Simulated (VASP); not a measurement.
BP: energy against strain

BP (zinc blende, F-43m, 11.635 Å³/atom and stress up to 0.01 GPa in the relaxed cell, cube axes along x, y and z) under a strain ε along a cube axis (axis z), the other axes held. r2SCAN in VASP (plane waves, PAW), 600 eV, 12×12×12 Γ-centred mesh, Gaussian smearing 0.05 eV; ions are relaxed, or left where forces stay under 0.02 eV/Å, within the symmetry of each cell.

Here s stands for strain and y for E less E0.

| strain (%) | E less E0 (meV/atom) |
|---|---|
| -1.50 | 3.10 |
| -1.00 | 1.40 |
| -0.50 | 0.36 |
| 0.00 | 0.00 |
| 0.50 | 0.30 |
| 1.00 | 1.25 |
| 1.50 | 2.85 |
| 3.00 | ? |

Fit y against s with a parabola, and predict the withheld value at s = 3.00.

Least squares gives y = 0.000 - 0.0793·s + 1.3224·s². Residuals (row less fit): 0.006, -0.002, -0.010, 0.000, 0.009, 0.007, -0.006; standard error 0.009 (degrees of freedom: 4). Twice the quadratic coefficient over the volume, 2 × 1.3224 meV × 10⁴ × 0.1602 / 11.635 Å³, is the elastic constant C11 = 364 ± 1 GPa (± standard error of the fit, which holds the terms cut off). At the withheld row, y = 0.000 - 0.0793 × 3.0 + 1.3224 × 3.0² = 11.664 meV/atom. The calculation gives 11.45 meV/atom, 0.214 meV/atom below the prediction (1.9 % of the range of y in the table). The row lies outside the fitted rows, so this is an extrapolation. From the scatter of the fitted rows alone, a prediction at this place has a standard error of 0.034 meV/atom, so the miss is 6.3 times that.

A polynomial of degree 3 through the 12 other runs of the series gives 11.45 there, so most of the miss is curvature that the fit leaves out. Rows are the converged runs of the series near zero and its far end; series whose fitted rows scatter by over a few per cent of the range, as at a crossing or softening among them, aren't shown in this form, nor equations of state whose B0' disagrees with the runs' pressures. Most that stay on the fit to the last digits aren't either.
